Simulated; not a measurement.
Consider these faces of rutile RuO2, relaxed from ideal cuts in 1x1 cells: (001), (101), (110).

These are PBE (plane waves to 420 eV, PAW) values and carry that method's errors.

Task: Order them by surface energy (lowest first) at the level PBE.

Result: (110) (1.08 J/m²), (101) (1.22 J/m²), (001) (1.62 J/m²)
